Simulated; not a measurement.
**C, point defects**

Start from a 16-atom supercell of C in the diamond structure (space group Fd-3m, No. 227; a = 3.5716 Å) at its relaxed geometry.

One neutral defect a cell, atoms relaxed at fixed cell.

The values are results of PBE, scalar-relativistic without spin-orbit coupling, earlier PAW set, not measurements.

```json
[
 {"variant": "perfect supercell", "pressure": "0.0 GPa", "largest displacement of a host atom from its site in the perfect cell": "–"},
 {"variant": "Se on a C site", "pressure": "66.5 GPa", "largest displacement of a host atom from its site in the perfect cell": "0.22 Å"},
 {"variant": "C vacancy, symmetric start", "pressure": "-0.4 GPa", "largest displacement of a host atom from its site in the perfect cell": "0.11 Å"},
 {"variant": "Ru on a C site, symmetric start", "pressure": "69.3 GPa", "largest displacement of a host atom from its site in the perfect cell": "0.20 Å"},
 {"variant": "B on a C site", "pressure": "8.3 GPa", "largest displacement of a host atom from its site in the perfect cell": "0.03 Å"},
 {"variant": "Li interstitial (started 1.46 Å from the nearest host atom), symmetric start", "pressure": "30.9 GPa", "largest displacement of a host atom from its site in the perfect cell": "0.07 Å"}
]
```

Other magnetic orders, which the real material may have, were not ruled out. In so small a cell the defect repeats every few ångströms: this is an ordered compound, not a dilute defect. A case with no gap was solved on a k-mesh chosen for an insulator, which is coarse for it. Defects with a symmetric start kept the site's symmetry and may sit on a saddle; the others started slightly shaken. Starting moments died away, wholly or in part, for Se on a C site, C vacancy, Ru on a C site and B on a C site and more; another magnetic solution may exist.
